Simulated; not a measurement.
## Effect of Li vacancy on Li2O

The parent structure is an 18-atom supercell of Li$_{2}$O in the anti-fluorite structure (space group Fm-3m, No. 225; a = 4.5799 Å) at its relaxed geometry.

Now apply this change: a neutral Li vacancy, atoms relaxed at fixed cell, starting from a slightly rattled geometry.

Method: PBEsol, no spin-orbit coupling. Settings: 5×5×5 k-points, 0.01 eV Fermi–Dirac smearing.

The pressure goes from zero to -0.3 GPa and the gap of the supercell changes from 4.88 eV to zero.

Final structure:

```yaml
crystal:
  lattice:
    - [2.28997, 4.57995, 2.28997]
    - [2.28997, -4.57995, 2.28997]
    - [4.57995, 2.28997, -2.28997]
  atoms:
    - { symbol: O, position: [0.14511, 0.49368, 0.66608] }
    - { symbol: O, position: [0.00447, 0.99287, 0.99286] }
    - { symbol: O, position: [0.33127, 0.99295, 0.33933] }
    - { symbol: O, position: [0.67117, 0.02341, 0.66609] }
    - { symbol: O, position: [0.49809, 0.49316, 0.02568] }
    - { symbol: O, position: [0.85771, 0.49321, 0.30648] }
    - { symbol: Li, position: [0.36689, 0.12670, 0.02507] }
    - { symbol: Li, position: [0.72582, 0.12670, 0.30706] }
    - { symbol: Li, position: [0.03696, 0.12729, 0.66604] }
    - { symbol: Li, position: [0.87605, 0.61698, 0.99612] }
    - { symbol: Li, position: [0.20607, 0.61703, 0.33606] }
    - { symbol: Li, position: [0.30978, 0.86582, 0.66613] }
    - { symbol: Li, position: [0.17060, 0.39904, 0.96497] }
    - { symbol: Li, position: [0.46951, 0.39917, 0.36734] }
    - { symbol: Li, position: [0.76060, 0.39387, 0.66607] }
    - { symbol: Li, position: [0.61685, 0.84964, 0.97021] }
    - { symbol: Li, position: [0.92100, 0.84968, 0.36187] }
```

In so small a cell the defect repeats every few ångströms: this is an ordered compound, not a dilute defect. The mesh was chosen for an insulator and is coarse for the gapless case. The defect cell is spin-polarised and ends with 1.0 μB.
